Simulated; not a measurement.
**(AlAs)n/(MgSe)m (10-10) superlattices, wurtzite type**

Atoms and period relaxed at a fixed in-plane lattice; gaps on the mesh and listed points. Materials are held in the type named, stable or not.

Level of theory: PBE (plane waves to 420 eV, PAW). Scalar-relativistic, without spin–orbit coupling; PBE gaps are too small against experiment.

| n/m | in-plane lattice | period (Å) | PBE gap (eV) |
|---|---|---|---|
| (1) 2/6 | AlAs | 30.07 | 1.59 |
| (2) 4/4 | AlAs | 29.39 | 1.55 |
| (3) 5/5 | AlAs | 36.74 | 1.51 |
| (4) 1/5 | MgSe | ? | 1.82 |
| (5) 3/1 | MgSe | 13.93 | 1.31 |
| (6) 4/4 | MgSe | 28.40 | 1.44 |

Q: Complete the blanks.

A: 
- (4) 1/5, period (Å): 21.85
